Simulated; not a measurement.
```xyz
40
Lattice="3.8620 0.0005 -0.2436 3.8628 5.4648 -0.1547 -2.1457 -1.8059 27.1985" Properties=species:S:1:pos:R:3 pbc="T T T"
Ce     2.1302     0.3071     2.7558
Ce     3.9478     3.0690     0.8744
Ce     2.3744     0.2435     6.6273
Ce     4.1863     3.0072     4.6571
Ce     2.6173     0.1792    10.4681
Ce     4.4288     2.9434     8.4982
Ce     2.8589     0.1160    14.2506
Ce     4.6745     2.8785    12.3695
O      4.0622     1.6759     2.6664
O      2.0075     1.7198     0.8314
O      5.8706     4.4212     0.6338
O      4.0623     4.4036     2.7112
O      4.3062     1.6106     6.5365
O      2.2529     1.6419     4.7215
O      6.1154     4.3746     4.5223
O      4.3065     4.3409     6.5809
O      4.5508     1.5452    10.4040
O      2.4971     1.5765     8.5890
O      6.3596     4.3109     8.3897
O      4.5512     4.2772    10.4481
O      4.7980     1.4640    14.2935
O      2.7424     1.5100    12.4590
O      6.6051     4.2470    12.2591
O      4.7977     4.2272    14.3372
Rh    -0.7764     0.0601    17.9290
Rh     3.0874     2.7943    17.7644
Rh     1.0756     1.4608    16.5814
Rh     4.9396     4.1694    16.3787
Rh     3.2589     2.7497    20.4615
Rh    -0.6029     0.0156    20.6544
Rh     1.2397    -1.3249    19.1431
Rh     1.2414     1.4023    19.1910
Rh    -0.4316    -0.0264    23.3762
Rh     3.4313     2.7013    23.1810
Rh     1.4136     1.3610    21.9130
Rh     1.4134    -1.3726    21.8626
Rh     3.5959     2.6734    25.7899
Rh     3.5972    -0.0828    25.7416
Rh     1.5834    -1.4173    24.5596
Rh     1.5864     1.3166    24.6384
```

The first 24 atoms are the substrate (CeO2), the rest the film (Rh).

Level of theory: PBE (plane waves to 420 eV, PAW). No spin–orbit coupling; the runs are not spin-polarised; PBE gaps are too small against experiment; cerium has no Hubbard term. Its k-point mesh 8×5×1, Fermi–Dirac width 0.05 eV.

Question: Describe the bonding at the interfaces and give the barriers.

Answer: A periodic stack without vacuum, fcc Rh (1 1 0) on ceria (1 1 0) (film strained to the substrate, started from cuts of the bulks and a machine-learned relaxation): substrate slab Ce8O16, film Rh16, surface cells [[0, -1], [1, -1]] and [[1, 0], [1, 2]], film strained by +0.9 and +0.9 %, outermost planes of Ce and O together (CeO2 in composition) on both faces of the substrate and of Rh on both faces of the film, so the oxide slab keeps its formula.
- interface area: 21.1 Å²
- period: 27.04 Å
- heights between the nearest atoms of the two slabs at the two interfaces: 2.05 and 2.05 Å
- Ce–Rh contacts across the interfaces within 1.22 times the sum of covalent radii: 12, mean 3.43 Å
- O–Rh contacts across the interfaces within 1.22 times the sum of covalent radii: 4, mean 2.05 Å
- hole barrier (PBE): 1.82 eV
- electron barrier (PBE): 0.07 eV
